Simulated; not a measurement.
Al on the 1x1 (100) surface of rock-salt TiN (cut with top plane N + Ti), one in a 2x1 cell, started at the site 'top N'

Host crystal: rock-salt TiN, a metal or without a clear band gap (PBE).

All values below come from PBE (plane waves to 420 eV, PAW).

Slab: 17 atoms, 6.5 Å thick at the start under the adsorbate (thin: gaps and levels are the slab's own); k 5x10x1, smearing 0.1 eV, dipole-corrected; 8 atoms held, the rest relaxed; held to the start's symmetry, so lower structures may exist; no spin, no spin-orbit, no U, no dispersion correction. At the end it is bonded to N + 4 Ti. In PBE it is, or lies within 0.03 eV of, the lowest of the starts that converged.

| Property | Result |
|---|---|
| adsorption energy against an atom of fcc Al | 12.2 kcal/mol |
| work function of the top face | 4.02 eV |
| change of the work function | 1.19 eV |
| change of the step from the bottom to the top vacuum level, against the clean slab | 1.12 eV |
| energy released by relaxation | 0.15 eV |
| height of the binding atom over the mean of the host atoms within 0.3 Å of the top one | 1.990 Å |
| nearest host atoms of the binding atom | N at 1.96 Å, Ti at 2.98 Å, Ti at 2.98 Å |
| largest move of a host atom | 0.10 Å |
| cost | around 3 core-minutes (rough) |

A negative adsorption energy means that the adsorbate is more stable on the surface than in its reference.
